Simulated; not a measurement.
Corundum In₂O₃ (high-pressure phase)

All values below come from PBE-D4 (PAW).

Run with plane-wave cutoff 500 eV, scalar-relativistic PAW data made under PBE.

Cell (relaxed at this level):

```
In2O3
1.0
    2.77260     1.60076     4.86872
   -2.77260     1.60076     4.86872
    0.00000    -3.20152     4.86872
In O
4 6
Direct
  0.64230   0.64230   0.64230
  0.35770   0.35770   0.35770
  0.85770   0.85770   0.85770
  0.14230   0.14230   0.14230
  0.04637   0.75000   0.45363
  0.95363   0.25000   0.54637
  0.45363   0.04637   0.75000
  0.54637   0.95363   0.25000
  0.75000   0.45363   0.04637
  0.25000   0.54637   0.95363
```

For corundum In₂O₃ (high-pressure phase), the volume per atom comes out as 12.97 Å³/atom. The equilibrium lattice constant a is 5.545 Å and the c axis length is 14.606 Å.

Spin–orbit coupling is not included.

The computed numbers hold no vibrational or temperature effects.

It cost very roughly 5 core-minutes of CPU time.
